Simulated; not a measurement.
**What biaxial strain +1.48 %, plane normal [111], relaxed out of plane does to Yb**

The reference is Yb in the fcc (Cu type) structure (space group Fm-3m, No. 225; a = 5.069 Å as relaxed with PBEsol, far shorter than the measured lattice constant). Axes: x, y, z lie along the cube axes.

Modification: tensile biaxial strain of 1.48 % in the plane normal to [111], as in epitaxy on a mismatched substrate; the out-of-plane cell vector and the atoms relax.

Calculations: Kohn–Sham DFT with the PBEsol functional, run with PAW and 420 eV plane waves, no SOC. Settings: 16×16×16 k-points, 0.05 eV Fermi–Dirac smearing.

```tsv
quantity	base	changed	shift
volume per atom	32.57 Å³	33.47 Å³	+0.90 Å³
space group	Fm-3m (No. 225)	R-3m (No. 166)	–
shortest interatomic distance	3.584 Å	3.597 Å	+0.013 Å
energy relative to the base (free energy F)	0 meV/atom	+2.5 meV/atom	+2.5 meV/atom
pressure (mean of the normal stresses, compression positive)	0.0 GPa	-0.5 GPa	-0.5 GPa
band gap	zero	zero	–
out-of-plane strain (rough)	–	-0.20 %	–
mean in-plane stress (compression positive) (rough)	–	-0.8 GPa	–
```

Final structure (turned so that z lies along the plane normal):

```yaml
crystal:
  lattice:
    - [3.63750, 0.00000, 0.00000]
    - [1.81875, 3.15017, 0.00000]
    - [1.81875, -1.05006, 2.92083]
  atoms:
    - { symbol: Yb, position: [0.00000, 0.00000, 0.00000] }
```

The state of the 4f shell was not checked for lower solutions. Without a gap, meshes like the base's 16×16×16 leave anisotropic stresses uncertain by several tenths of a GPa, and small strain energies with them. Stability against distortions was not tested. Seeded moments were not kept for the base. The final runs are not spin-polarised.
